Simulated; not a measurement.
## Refining one setting for SnSe (Pnma, 8 atoms in the cell)

```
SnSe
1.0
   11.43700     0.00000     0.00000
    0.00000     4.04579     0.00000
    0.00000     0.00000     4.60924
Sn Se
4 4
Direct
  0.61879   0.75000   0.37655
  0.38121   0.25000   0.62345
  0.88121   0.25000   0.87655
  0.11879   0.75000   0.12345
  0.14855   0.25000   0.50918
  0.85145   0.75000   0.49082
  0.35145   0.75000   0.00918
  0.64855   0.25000   0.99082
```

Level of theory: HSE06, default PAW files made with PBE (plane waves).

The starting cell comes from a database of computed structures (which also holds hypothetical and non-ambient phases and stackings), without a prior relaxation at this level. Its lattice was rescaled by a random factor within 2.5 % of one. In the base run, with a pressure of about 3 GPa the cell is away from its equilibrium volume at this level. The program's pressure includes its estimate of the finite-basis (Pulay) stress.

Held fixed: basis.ecutwfc = 420 eV; hamiltonian.xc = hse06; hamiltonian.pseudopotentials = {kind: paw} (the program's default PAW files); scf.occupations.method = fermi_dirac; scf.occupations.width = 0.02 eV.

The k-point mesh (kpoints.mp_grid.grid) was refined from run 1 to run 4, over 1 1 1, 1 2 2, 1 3 2, 1 3 3; the k-points column counts those left after symmetry. Energies are per atom, relative to the last run, whose mesh is still coarse: the largest force and the gap still change in the last step, so ΔF isn't the distance from the converged energy.

```
run  ΔF (meV/atom)  pressure (GPa)  largest force (eV/Å)  gap on the mesh (eV)  k-points  iterations
---  -------------  --------------  --------------------  --------------------  --------  ----------
1            587.1           11.62                 3.164                 1.574         1          20
2             69.7            3.70                 0.354                 1.416         4          20
3             1.29            3.20                 0.135                 1.170         4          19
4             0.00            3.36                 0.193                 1.137         4          20
```

Keys are those of the program.
